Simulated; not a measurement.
A 95-atom cell of C vacancy in 4H silicon carbide, charge +2, off equilibrium (a step of a relaxation). Calculation: PBE, PAW (plane waves to 420 eV). 2×2×2 shifted k-points, no spin polarisation. The relaxation began from host sites, with small random moves.

```
95
Lattice="9.282 0.000 0.000 0.000 10.718 0.000 0.000 0.000 10.129" Properties=species:S:1:pos:R:3 pbc="T T T"
Si     0.044     0.004     5.104
Si     0.001    -0.005    10.135
Si     0.030     1.739     2.553
Si     0.044     3.610     7.611
Si     1.497     0.867     7.576
Si     1.583     2.713     5.097
Si     1.544     2.682    10.120
Si     1.546     4.522     2.553
C     -0.023    -0.033     1.941
C      0.005     0.025     7.016
C      0.004     3.572     9.509
C      1.552     0.886     9.501
C      1.505     2.716     1.874
C      1.545     2.625     6.987
C      1.578     4.497     4.396
Si    -0.019     5.311     5.094
Si     0.004     5.358    10.120
Si    -0.004     7.146     2.523
Si    -0.001     8.925     7.590
Si     1.546     6.245     7.602
Si     1.544     8.036     5.071
Si     1.554     8.034    10.125
Si     1.536     9.813     2.589
C      0.003     5.366     1.902
C     -0.004     5.362     6.954
C     -0.005     7.152     4.433
C     -0.007     8.927     9.503
C      1.552     6.251     9.508
C      1.545     8.042     1.905
C      1.547     8.046     6.956
C      1.562     9.828     4.378
Si     3.099     0.048     5.098
Si     3.091     0.008    10.127
Si     3.122     1.746     2.497
Si     3.098     3.580     7.593
Si     4.641     0.886     7.601
Si     4.633     2.676     5.060
Si     4.645     2.688    10.129
Si     4.637     4.459     2.536
C      3.098    -0.007     1.901
C      3.087    -0.006     6.962
C      3.149     1.809     4.441
C      3.087     3.567     9.499
C      4.640     0.886     9.495
C      4.646     2.685     1.903
C      4.635     2.675     6.966
C      4.632     4.466     4.436
Si     3.091     5.366     5.069
Si     3.086     5.364    10.127
Si     3.087     7.145     2.537
Si     3.098     8.938     7.601
Si     4.649     6.248     7.593
Si     4.639     8.040     5.055
Si     4.641     8.033    10.134
Si     4.642     9.834     2.533
C      3.101     5.362     1.902
C      3.087     5.356     6.966
C      3.093     7.150     4.428
C      3.088     8.927     9.505
C      4.646     6.245     9.501
C      4.636     8.035     1.903
C      4.637     8.046     6.964
C      4.638     9.831     4.442
Si     6.205    -0.004     5.120
Si     6.193    -0.005    10.122
Si     6.220     1.772     2.483
Si     6.183     3.579     7.600
Si     7.725     0.946     7.622
Si     7.706     2.723     5.092
Si     7.744     2.682    10.129
Si     7.734     4.453     2.473
C      6.193     0.000     1.890
C      6.191    -0.008     6.962
C      6.138     1.754     4.438
C      6.183     3.578     9.507
C      7.737     0.886     9.505
C      7.715     2.699     1.950
C      7.702     2.705     7.005
C      7.757     4.459     4.491
Si     6.186     5.351     5.061
Si     6.183     5.354    10.123
Si     6.188     7.154     2.532
Si     6.194     8.937     7.592
Si     7.741     6.246     7.593
Si     7.742     8.044     5.062
Si     7.731     8.036    10.120
Si     7.690     9.786     2.536
C      6.195     5.360     1.891
C      6.197     5.359     6.965
C      6.194     7.143     4.442
C      6.180     8.930     9.504
C      7.740     6.247     9.496
C      7.733     8.033     1.904
C      7.737     8.030     6.960
C      7.768     9.775     4.435
```

Question: Which atoms (counted from 1) feel the largest forces, and how much energy is released by the end of this relaxation?

Answer: 
| atom | Fx | Fy | Fz | size (eV/Å) |
|---|---|---|---|---|
| C31 | 0.00 | 1.09 | 2.50 | 2.73 |
| Si23 | 0.47 | -0.15 | -2.40 | 2.45 |
| Si5 | 1.99 | 0.05 | 1.42 | 2.44 |
| C95 | -0.26 | 2.28 | 0.23 | 2.30 |
| C42 | -2.07 | -0.60 | -0.64 | 2.25 |
| C15 | -1.33 | -1.11 | 1.27 | 2.15 |
Relaxation lowers the energy by 1.67 eV.
